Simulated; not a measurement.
## KI: strain along the normal

KI (rock salt, Fm-3m, 46.315 Å³/atom at rest) under an equal strain ε in the (111) plane with the normal axis free, as in a coherent film. PBE in a plane-wave DFT program (PAW, default set), 420 eV, 8×8×8 Γ-centred mesh, Fermi-Dirac smearing 0.05 eV; ions are relaxed within the symmetry of each cell.

Here s stands for strain and y for normal strain.

```csv
strain (%),normal strain (%)
-2.50,?
-1.25,1.28
-0.83,0.85
-0.42,0.43
0.00,0.00
0.42,-0.44
0.83,-0.87
1.25,-1.31
```

Q: Using a straight line, estimate the missing y at s = -2.50 from the other rows, showing the fit.

A: Means: s 0, y -0.009. About the means, the sum of products is -5.0305 and the sum of squares of s is 4.8556; the slope is their ratio. Least squares gives y = -0.009 - 1.0360·s. Residuals (row less fit): -0.006, -0.001, 0.004, 0.009, 0.004, -0.001, -0.006; standard error 0.006 (degrees of freedom: 5). The slope, -1.04 ± 0.00, is the elastic response of the normal axis. At the withheld row, y = -0.009 - 1.0360 × (-2.50) = 2.581%. The calculation gives 2.54%, 0.041% below the prediction (1.1 % of the range of y in the table). The row lies outside the fitted rows, so this is an extrapolation. From the scatter of the fitted rows alone, a prediction at this place has a standard error of 0.010%, so the miss is 4.1 times that.

One order more, fitted to all 13 runs of the series, follows each within 0.01, so the miss is the next term of a smooth law. Rows are the converged runs of the series near zero and its far end; series whose fitted rows scatter by over a few per cent of the range, as at a crossing or softening among them, aren't shown in this form. Most that stay on the fit to the last digits aren't either.
